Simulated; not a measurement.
```yaml
crystal:
  lattice:
    - [3.81235, 0.00000, 0.00000]
    - [0.00000, 3.81235, 0.00000]
    - [0.00000, 0.00000, 15.83495]
  atoms:
    - { symbol: Sr, position: [0.00000, 0.00000, 0.98979] }
    - { symbol: O, position: [0.50000, 0.50000, 0.00090] }
    - { symbol: Ti, position: [0.50000, 0.50000, 0.11838] }
    - { symbol: O, position: [0.50000, 0.00000, 0.13136] }
    - { symbol: O, position: [0.00000, 0.50000, 0.13136] }
    - { symbol: Sr, position: [0.00000, 0.00000, 0.24831] }
    - { symbol: O, position: [0.50000, 0.50000, 0.26162] }
    - { symbol: Ti, position: [0.50000, 0.50000, 0.38018] }
    - { symbol: O, position: [0.50000, 0.00000, 0.39207] }
    - { symbol: O, position: [0.00000, 0.50000, 0.39207] }
    - { symbol: La, position: [0.00000, 0.00000, 0.51554] }
    - { symbol: O, position: [0.50000, 0.50000, 0.51299] }
    - { symbol: Al, position: [0.50000, 0.50000, 0.63427] }
    - { symbol: O, position: [0.50000, 0.00000, 0.63241] }
    - { symbol: O, position: [0.00000, 0.50000, 0.63241] }
    - { symbol: La, position: [0.00000, 0.00000, 0.75715] }
    - { symbol: O, position: [0.50000, 0.50000, 0.75367] }
    - { symbol: Al, position: [0.50000, 0.50000, 0.87410] }
    - { symbol: O, position: [0.50000, 0.00000, 0.87355] }
    - { symbol: O, position: [0.00000, 0.50000, 0.87355] }
```

Calculation: PBE (plane waves to 420 eV, PAW). Scalar-relativistic, without spin–orbit coupling; the runs are not spin-polarised. Its k-point mesh 10×10×3, Fermi–Dirac width 0.05 eV.

**Question.** This cell holds two materials in layers. Name them, and give the strain, in plane and along the normal, that bulk SrTiO3 takes when held on this in-plane lattice, against its own relaxed cubic cell at this level.

**Answer.** A (001) superlattice of 2 unit cells of SrTiO3 and 2 of LaAlO3 (both in the cubic perovskite type), in-plane lattice that of LaAlO3; the cell holds Sr2O12Ti2La2Al2 (LaAlO3 held in this type, which need not be the stable form; untilted, as the cell's symmetry holds it, where a distortion can lie lower).
```
Item                                                                                       Value
-------------------------------------------------------------------------  ---------------------
strain of bulk SrTiO3 held on this lattice, in plane and along the normal  -3.15 %, then +2.21 %
```
